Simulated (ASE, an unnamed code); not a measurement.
One thermal frame of Na2S (antifluorite type), cell Na64S32, begun in the crystal structure [in the CHGNet run: it stayed crystalline; mean temperature 305 K (target 300 K); density 1.77 g/cm³, volume +5 % from the start crystal's], 300 K, computed in the unnamed code (plane waves, PAW) at several levels on the same positions and k-sampling (Γ only); no spin polarisation or spin-orbit coupling.

The frame comes from MD with CHGNet (ASE). The base level is PBE (cutoff 420 eV), whose static pressure on this k-sampling is -0.1 GPa. On the run's last frame a denser k-mesh moved the forces by 0.001 eV/Å rms, the static pressure by 0.00 GPa and the free energy by -2 meV/atom, which is about how far such values are converged. CHGNet's forces on these frames are only 0.71 times the DFT ones, so the atoms are displaced more than DFT's own dynamics would at this temperature. That check is the base level's. Differences between levels on one k-sampling err less than the absolute values. Cutoffs of the other levels: 500 eV for r2SCAN, the files' default (420 eV for most) otherwise. Volume per atom 24.42 Å³.

| level | static pressure less the base's (GPa) | rms force change from the base (eV/Å) | gap at the supercell's Γ (eV) | cost |
|---|---|---|---|---|
| PBE | 0 | 0 | 2.02 | (base) |
| r2SCAN | (withheld) | 0.01 | 2.53 | roughly 3 core-minutes |

Q: Complete the blanks.

A: 
- r2SCAN, static pressure less the base's (GPa): -0.7

The unnamed code is a quantum-chemistry and plane-wave program.
